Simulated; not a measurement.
The reference is GaSb in the rock salt structure (space group Fm-3m, No. 225; a = 5.710 Å; a hypothetical phase, not in the database extracts checked).

The values are results of PBE-D3(BJ), without spin-orbit coupling, not measurements.

Free-standing slabs (2 atom(s) a layer) normal to the stacking axis with 15 Å of vacuum; in-plane cell relaxed.

One change was made to it. Results:

| quantity | base | after |
|---|---|---|
| excess energy per area of both faces (slab less bulk energy over the cell's area: twice a surface energy) (uncertain by up to 0.04 J/m²) | – | 0.81 J/m² |
| shortest interatomic distance | 2.855 Å | 2.789 Å |
| in-plane lattice parameter a | 4.037 Å | 3.797 Å |
| band gap | zero | zero |

### Question
Name the change that was made.
(A) 1 layer
(B) 3 layers
(C) 2 layers

### Answer
C, 2 layers. For comparison, the excess energy per area of both faces in the other runs: 1 layer gives 1.30 J/m²; 3 layers gives 1.3 J/m².

The excess energy carries the mismatch between the slab's and the bulk's meshes. The energies don't follow thickness alone: the 2-layer slab (P4/nmm) buckled strongly, with Sb outside and Ga inside, while the 1- and 3-layer slabs started and stayed in P4/mmm, whose mirror plane keeps the single or middle layer flat. Lower-symmetry starts were not tried for them, and whether these cells are dynamically stable was not tested. The base started in Pnma and relaxed to Fm-3m at this level. All final runs are without spin polarisation.
